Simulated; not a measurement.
**Step by step: formation energy of RbAu (CsCl type, Pm-3m) from the elements**

We look at the formation energy of RbAu (CsCl type, Pm-3m) from the elements. Reaction: Rb (bcc) + Au (fcc) → RbAu (CsCl type). The sign is products less reactants. The value is per atom of the solid.

RbAu (CsCl type, Pm-3m), 2 atoms in the cell. Conventional cell: a = 4.1949 Å, b = 4.1949 Å, c = 4.1949 Å, α = 90.00°, β = 90.00°, γ = 90.00°.

The program with PAW potentials; structures come from PBE relaxations, nuclei static, no net charge. The program runs with its default PAW set. A dispersion term (D3(BJ), or D4 for r2SCAN) was computed beside these levels and is taken off wherever the name lacks it. Spin-orbit coupling is left out.

Total energies of the cells in eV, at zero smearing width. They compare only within one column; the weights balance every element.

| cell | atoms | weight | PBE |
|---|---|---|---|
| RbAu (CsCl type) | 2 | +1 | -16417.21969 |
| Rb (bcc) | 1 | −1 | -3267.34951 |
| Au (fcc) | 1 | −1 | -13149.32848 |

PBE: (-16417.21969) − (-3267.34951) − (-13149.32848) = -0.542 eV; dividing by 2 atoms gives -0.27 eV/atom.

What follows from the PBE value: A formula unit of RbAu has 2 atoms, so it forms with -0.2708 × 2 = -0.542 eV, or -52.3 kJ/mol at 96.485 kJ/mol per eV.
